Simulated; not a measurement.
## CuI, response to strain

Base system: CuI in the zinc blende structure (space group F-43m, No. 216).

```
CuI
1.0
    0.00000     3.03967     3.03967
    3.03967     0.00000     3.03967
    3.03967     3.03967     0.00000
Cu I
1 1
Direct
  0.00000   0.00000   0.00000
  0.25000   0.25000   0.25000
```

Cartesian axes are those of the cell as printed.

Strains are applied to the cell and any free atomic positions relax.

Calculations: PBE, PAW, 420 eV (spin-orbit coupling left out).

Notes on the quantities. energy relative to the base: free energy F.

| case | energy relative to the base | band gap | shortest interatomic distance |
|---|---|---|---|
| base | 0 meV/atom | 1.10 eV | 2.632 Å |
| tensor shear ε_xy = +0.86 % | +0.6 meV/atom | 1.09 eV | 2.630 Å |
| tensor shear ε_xy = +1.14 % | +1.0 meV/atom | 1.08 eV | 2.630 Å |
| tensor shear ε_xy = +0.29 % | +0.1 meV/atom | 1.10 eV | 2.632 Å |
| tensor shear ε_xy = +1.71 % | +2.2 meV/atom | 1.07 eV | 2.629 Å |
| tensor shear ε_xy = +0.57 % | +0.2 meV/atom | 1.09 eV | 2.631 Å |
| tensor shear ε_xy = +1.43 % | +1.6 meV/atom | 1.08 eV | 2.629 Å |
| tensor shear ε_xy = +2.00 % | [?] | [?] | [?] |

Q: What belongs in the blanks?

A: 
- tensor shear ε_xy = +2.00 %, energy relative to the base: +3.0 meV/atom
- tensor shear ε_xy = +2.00 %, band gap: 1.06 eV
- tensor shear ε_xy = +2.00 %, shortest interatomic distance: 2.628 Å

Spin-orbit coupling, missing from the scalar runs, can matter with I. Whether these cells are dynamically stable was not tested. The final runs are not spin-polarised.
